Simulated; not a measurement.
# Effect of biaxial strain +1.00 %, plane normal [001], relaxed out of plane on CdSe

Start from CdSe in the zinc blende structure (space group F-43m, No. 216; a = 6.0816 Å). Axes: x, y, z lie along the cube axes.

The change: biaxial strain +1.00 %, plane normal [001], relaxed out of plane (Cartesian); in-plane vectors clamped, the third vector and the atoms free.

The values are results of PBEsol, PAW, 420 eV (scalar-relativistic without spin-orbit coupling), not measurements. Γ-centred 9×9×9 mesh, Fermi–Dirac width 0.05 eV.

The volume per atom goes up by 0.146 Å³ (28.12 Å³ → 28.26 Å³) and the space group becomes I-4m2 (No. 119) (base: F-43m (No. 216)). The energy goes up by 0.7 meV/atom and the pressure (mean of the normal stresses, compression positive) goes from zero to -0.28 GPa. The band gap shrinks by 0.06 eV to 0.42 eV and the gap character is still direct at Γ. The electron mass becomes 0.044 mₑ out of plane, 0.050 mₑ in plane (at Γ) (base: 0.049 mₑ (at Γ)) and the valence-band top at Γ (three highest levels, from the VBM) becomes 0.00, -0.07, -0.07 eV (base: 0.00, 0.00, 0.00 eV). The out-of-plane strain is -1.46 % and the ratio −ε⊥/ε∥ is 1.46. The mean in-plane stress (compression positive) comes out as -0.4 GPa.

Final structure (turned so that z lies along the plane normal):

```yaml
crystal:
  lattice:
    - [4.34333, 0.00000, 0.00000]
    - [0.00000, 4.34333, 0.00000]
    - [2.17166, -2.17166, 2.99634]
  atoms:
    - { symbol: Cd, position: [0.00000, 0.00000, 0.00000] }
    - { symbol: Se, position: [0.75000, 0.75000, 0.50000] }
```

Masses are band curvatures over ±0.01 Å⁻¹ around the edge. No phonon test of stability was made. k-point labels follow each cell's own Brillouin zone.
